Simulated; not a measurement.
The reference is YN in the rock salt structure (space group Fm-3m, No. 225).

```xyz
2
Lattice="0.0000 2.4281 2.4281 2.4281 0.0000 2.4281 2.4281 2.4281 0.0000" Properties=species:S:1:pos:R:3 pbc="T T T"
Y      0.0000     0.0000     0.0000
N      2.4281     2.4281     2.4281
```

Cartesian axes are those of the cell as printed.

The values are results of PBEsol, scalar-relativistic without spin-orbit coupling, not measurements.

The change: uniaxial strain ε_zz = +1.00 %, all other strain components held at zero; the atoms relax in the strained cell.

Task: Predict the stress tensor and what it implies for the stiffness.

Result: Stress of the strained cell less that of the base (GPa, compression positive):
```
  -0.81    0.00    0.00
   0.00   -0.81    0.00
   0.00    0.00   -3.27
```

Then −Δσ_ii/ε with ε = 0.0100 gives relaxed-ion elastic constants: C33 ≈ 327 GPa, C13 ≈ 81 GPa and C23 ≈ 81 GPa.

No phonon test of stability was made.
